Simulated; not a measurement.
The parent structure is ZnSe in the zinc blende structure (space group F-43m, No. 216; a = 5.733 Å). Axes: x, y, z lie along the cube axes.

Calculations: PBE (PAW, scalar-relativistic without spin-orbit coupling).

Base values:

- Electron mass: 0.090 mₑ (at Γ)
- Valley order: Γ 1.15 eV; L along ⟨111⟩ 2.49 eV

Now apply this change: biaxial strain −4.83 %, plane normal [001], relaxed out of plane (Cartesian); in-plane vectors clamped, the third vector and the atoms free.

How does this affect the ratio −ε⊥/ε∥, electron mass, valley order and in-plane stress?

The ratio −ε⊥/ε∥ amounts to 1.10; the electron mass goes from 0.090 mₑ (at Γ) to 0.10 mₑ out of plane, 0.091 mₑ in plane (at Γ); the valley order (the lowest conduction-band minima on the path, energy above the VBM, named in the base's zone) becomes Γ 1.14 eV; L along [111] 2.29 eV (base: Γ 1.15 eV; L along ⟨111⟩ 2.49 eV); the mean in-plane stress (compression positive) comes out as +4.1 GPa.

The levels and masses belong to the bands next to the band gap. Masses are band curvatures over ±0.01 Å⁻¹ around the edge. Stability against distortions was not tested.
